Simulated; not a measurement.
# Pairs of forms: r2SCAN+D4 from PBE+D3(BJ)

Each row is the energy of the first form less that of the second, per atom. Values in meV/atom. Rows that turn metallic or change their spin order or moment between the two levels are left out.

Plane-wave PAW calculations with the program, its default PAW set, cutoff 420 eV, 500 eV for r2SCAN. The structures are at rest with PBE+D3(BJ); other levels are single points on them. Neutral cells; Fermi-Dirac smearing of at most 0.05 eV in the solids, energies taken to zero width. The lattices are those relaxed with PBE+D3(BJ), so at other levels the solids can be strained, which adds to the spread. Nuclei at rest; no vibrational terms. † marks rows with a model cell or a structure that isn't matched here to a measured phase.
- No phonons were computed, so the higher form may be unstable once its symmetry is let go (row 3; row 5; row 8).
- A relaxation starts from a structure prepared with the learned potential CHGNet (row 2; row 4; row 6; row 7).
- A relaxation runs on a coarser mesh than the energies (row 2; row 4; row 6; row 7).

```tsv
system	spin state with PBE	PBE+D3(BJ)	r2SCAN+D4
1. MgHClO (P2₁/m) less MgHClO (P3m1) †	solids without spin	-21	-25
2. H3C4 (Pna2₁) less H3C4 (P2₁/c) †	solids without spin	0	1
3. SiNF (P3m1) less SiNF (P1) †	solids without spin	-310	(withheld)
4. H3C4 (Pbca) less H3C4 (P2₁/c) †	solids without spin	1	2
5. As (F-43m) less As (R-3m) †	solids without spin	362	251
6. HC (P-1) less HC (P2₁/c) †	solids without spin	3	2
7. HC (Pna2₁) less HC (P2₁/c) †	solids without spin	-2	-2
8. SiNF (Pmn2₁) less SiNF (P1) †	solids without spin	-408	-431
```

Q: What does a linear fit of the r2SCAN+D4 value to the PBE+D3(BJ) value predict for the withheld row, and how well does it hold? Take the line through the origin.

A: With x = the PBE+D3(BJ) value and y = the r2SCAN+D4 value, the seven complete rows give Σx = -65, Σy = -202, Σx² = 297963, Σxy = 267247. A row's sign hangs on the direction in which it is written, so the line goes through the origin, with slope b = Σxy/Σx² = 0.897. The fitted rows themselves scatter about the line by 37 meV/atom (root mean square; median size 1), most for row 5 (-74). For row 3, x = -310 gives y = (0.897) × (-310) = -278 meV/atom. The run itself gives -328 meV/atom, so the line misses by 50 meV/atom.
